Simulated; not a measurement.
The reference is HgSe in the zinc blende structure (space group F-43m, No. 216; a = 6.260 Å). Axes: x, y, z lie along the cube axes.

All numbers come from plane-wave PAW DFT at the PBE level (unnamed code 420 eV), no spin-orbit coupling.

Base values:

```
Property            Value
---------------  --------
Volume per atom  30.66 Å³
Band gap             zero
Pressure          0.0 GPa
```

The change: compressive biaxial strain of 2.50 % in the plane normal to [001], as in epitaxy on a mismatched substrate; the out-of-plane cell vector and the atoms relax.

Q: Predict the new volume per atom, energy relative to the base, band gap and pressure.

A: The volume per atom drops by 0.48 Å³ (30.66 Å³ → 30.18 Å³); the energy goes up by 4.5 meV/atom; the band gap remains zero; the pressure (mean of the normal stresses, compression positive) goes from zero to 0.6 GPa.

Spin-orbit coupling, missing from the scalar runs, can matter with Hg. Stability against distortions was not tested. All final runs are without spin polarisation. The zero gap of unstrained HgSe is a property of the material, a semimetal with an inverted band order.
